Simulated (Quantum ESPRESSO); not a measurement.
A self-consistent single point of BePd (P4mm, 2 atoms in the cell) with Quantum ESPRESSO

Method of the run: PBEsol, GBRV 1.5 ultrasoft (PBESOL) pseudopotentials (plane waves; Quantum ESPRESSO).

This input was run:

```fortran
&CONTROL
 calculation = 'scf'
 outdir = './tmp/'
 pseudo_dir = './'
 tprnfor = .true.
 tstress = .true.
/
&SYSTEM
 ibrav = 6
 celldm(1) = 5.297289721
 celldm(3) = 1.00000000000
 nat = 2
 ntyp = 2
 ecutwfc = 40
 ecutrho = 320
 occupations = 'smearing'
 smearing = 'fermi-dirac'
 degauss = 0.0073499
/
&ELECTRONS
 conv_thr = 1.0d-10
/
ATOMIC_SPECIES
Be     9.0122  be_pbesol_v1.4.uspp.F.UPF
Pd   106.4200  pd_pbesol_v1.4.uspp.F.UPF
ATOMIC_POSITIONS {crystal}
Be    0.000000000    0.000000000    0.017837000
Pd    0.500000000    0.500000000    0.500000000
K_POINTS {automatic}
10 10 10  0 0 0
```

Log, with long lists cut:

```
     G-vector sticks info
     --------------------
     sticks:   dense  smooth     PW     G-vecs:    dense   smooth      PW
     Sum         717     357    121                14363     5041    1021

     bravais-lattice index     =            6
     lattice parameter (alat)  =       5.2973  a.u.
     unit-cell volume          =     148.6487 (a.u.)^3
     number of atoms/cell      =            2
     number of atomic types    =            2
     number of electrons       =        20.00
     number of Kohn-Sham states=           14
     kinetic-energy cutoff     =      40.0000  Ry
     charge density cutoff     =     320.0000  Ry
     scf convergence threshold =      1.0E-10
     mixing beta               =       0.7000
     number of iterations used =            8  plain     mixing
     Exchange-correlation= SLA  PW   PSX  PSC
                           (   1   4  10   8   0   0   0)

     crystal axes: (cart. coord. in units of alat)
               a(1) = (   1.000000   0.000000   0.000000 )
               a(2) = (   0.000000   1.000000   0.000000 )
               a(3) = (   0.000000   0.000000   1.000000 )

     reciprocal axes: (cart. coord. in units 2 pi/alat)
               b(1) = (  1.000000  0.000000  0.000000 )
               b(2) = (  0.000000  1.000000  0.000000 )
               b(3) = (  0.000000  0.000000  1.000000 )

     ./be_pbesol_v1.4.uspp.F.UPF
     Pseudo is Ultrasoft, Zval =  4.0
     Using radial grid of  769 points,  6 beta functions with:
     Q(r) pseudized with 10 coefficients,  rinner =    1.000   1.000   1.000
                                                       1.000   1.000

     ./pd_pbesol_v1.4.uspp.F.UPF
     Pseudo is Ultrasoft + core correction, Zval = 16.0
     Using radial grid of  887 points,  6 beta functions with:
     Q(r) pseudized with  8 coefficients,  rinner =    1.130   1.130   1.130
                                                       1.130   1.130

     atomic species   valence    mass     pseudopotential
     Be                4.00     9.01220     Be( 1.00)
     Pd               16.00   106.42000     Pd( 1.00)

      8 Sym. Ops. (no inversion) found

   Cartesian axes

     site n.     atom                  positions (alat units)
         1        Be     tau(   1) = (   0.0000000   0.0000000   0.0178370  )
         2        Pd     tau(   2) = (   0.5000000   0.5000000   0.5000000  )

     number of k points=   126  Fermi-Dirac smearing, width (Ry)=  0.0073

     Number of k-points >= 100: set verbosity='high' to print them.

     Dense  grid:    14363 G-vectors     FFT dimensions: (  32,  32,  32)

     Smooth grid:     5041 G-vectors     FFT dimensions: (  24,  24,  24)

     Initial potential from superposition of free atoms

     starting charge      19.4998, renormalised to      20.0000

     negative rho (up, down):  7.705E-02 0.000E+00

     Self-consistent Calculation

     iteration #  1     ecut=    40.00 Ry     beta= 0.70
     Davidson diagonalization with overlap
     ethr =  1.00E-02,  avg # of iterations =  3.2

     negative rho (up, down):  7.559E-02 0.000E+00

     total energy              =    -225.20817598 Ry
     estimated scf accuracy    <       2.78020206 Ry

     iteration #  2     ecut=    40.00 Ry     beta= 0.70
     Davidson diagonalization with overlap
     ethr =  1.00E-02,  avg # of iterations =  2.0

     negative rho (up, down):  7.870E-02 0.000E+00

     total energy              =    -226.24132538 Ry
     estimated scf accuracy    <       4.70174974 Ry

     iteration #  3     ecut=    40.00 Ry     beta= 0.70
     Davidson diagonalization with overlap
     ethr =  1.00E-02,  avg # of iterations =  2.0

     negative rho (up, down):  7.897E-02 0.000E+00

     total energy              =    -226.82545556 Ry
     estimated scf accuracy    <       0.11500074 Ry

   [... 6 blocks of this kind left out ...]

     iteration # 10     ecut=    40.00 Ry     beta= 0.70
     Davidson diagonalization with overlap
     ethr =  7.70E-12,  avg # of iterations =  2.2

     negative rho (up, down):  7.938E-02 0.000E+00

     total energy              =    -226.83165751 Ry
     estimated scf accuracy    <          2.5E-10 Ry

     iteration # 11     ecut=    40.00 Ry     beta= 0.70
     Davidson diagonalization with overlap
     ethr =  1.27E-12,  avg # of iterations =  1.4

     negative rho (up, down):  7.938E-02 0.000E+00

     End of self-consistent calculation

     Number of k-points >= 100: set verbosity='high' to print the bands.

     the Fermi energy is    16.5464 ev

!    total energy              =    -226.83165751 Ry
     estimated scf accuracy    <          1.9E-12 Ry
     smearing contrib. (-TS)   =      -0.00153842 Ry
     internal energy E=F+TS    =    -226.83011908 Ry

     The total energy is F=E-TS. E is the sum of the following terms:
     one-electron contribution =     -70.53871772 Ry
     hartree contribution      =      44.90444775 Ry
     xc contribution           =     -36.14776749 Ry
     ewald contribution        =    -165.04808164 Ry

     convergence has been achieved in  11 iterations

     negative rho (up, down):  7.938E-02 0.000E+00

     Forces acting on atoms (cartesian axes, Ry/au):

     atom    1 type  1   force =     0.00000000    0.00000000   -0.00852666
     atom    2 type  2   force =     0.00000000    0.00000000    0.00852666

     Total force =     0.012059     Total SCF correction =     0.000000

     negative rho (up, down):  7.938E-02 0.000E+00
          total   stress  (Ry/bohr**3)                   (kbar)     P=       -3.58
  -0.00002090   0.00000000   0.00000000           -3.07        0.00        0.00
   0.00000000  -0.00002090   0.00000000            0.00       -3.07        0.00
   0.00000000   0.00000000  -0.00003123            0.00        0.00       -4.59

   JOB DONE.
```

The run converged in 11 iterations.

The starting cell comes from a database of computed structures (which also holds hypothetical and non-ambient phases and stackings), without a prior relaxation at this level. Its lattice was rescaled by up to half a per cent. One atom was moved a little off its site on purpose. Spin polarisation is off.
